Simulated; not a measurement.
Spinel CdAl₂O₄ was calculated with RPBE (PAW).

Run with plane-wave cutoff 520 eV, 8×8×8 k mesh, Fermi–Dirac smearing 0.01 eV, scalar-relativistic PAW data made under PBE.

Response to compression and expansion:

| V (Å³/atom) | P (GPa) | direct gap at Γ (eV) |
|---|---|---|
| 10.668 | 7.19 | 2.879 |
| 10.890 | 3.40 | 2.772 |
| 11.112 | -0.01 | 2.666 |
| 11.334 | -3.08 | 2.561 |
| 11.557 | -5.85 | 2.459 |

A straight line through the gaps at Γ against ln V gives a volume deformation potential dE_g(Γ)/d ln V of -5.3 eV: the gap at Γ widens under compression.

Note: the volume lies 7 % above that of the published cell.

Spin–orbit coupling is not included.
